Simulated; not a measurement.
Band offset of AlSb/AgI (110) on AlSb by the potential line-up, from a (110) superlattice of 7 layers of AlSb and 7 of AgI (both in the zinc blende type), in-plane lattice that of AlSb; the cell holds Al7Sb7Ag7I7 (AgI held in this type, which need not be the stable form); the substrate's cell, relaxed on its own mesh, departs from cubic by 0.1 %. Offsets are the edge of AgI less that of AlSb.

Method: PBE (plane waves to 420 eV, PAW). No spin–orbit coupling; with elements this heavy it can move edges by tenths of an eV. Its k-point mesh 6×4×1, Fermi–Dirac width 0.01 eV.

```csv
quantity (eV),AlSb,AgI
valence edge over the bulk's mean potential (PBE),1.776,0.144
conduction edge over the same (PBE),3.008,1.412
```

In the superlattice the mean electrostatic potential energy in AgI lies +0.960 eV against that in AlSb (PBE).

Work out the offsets and the type of alignment.

Valence: 0.144 − (1.776) + (+0.960) = -0.672 eV. Conduction: 1.412 − (3.008) + (+0.960) = -0.636 eV. The junction is type II (staggered).
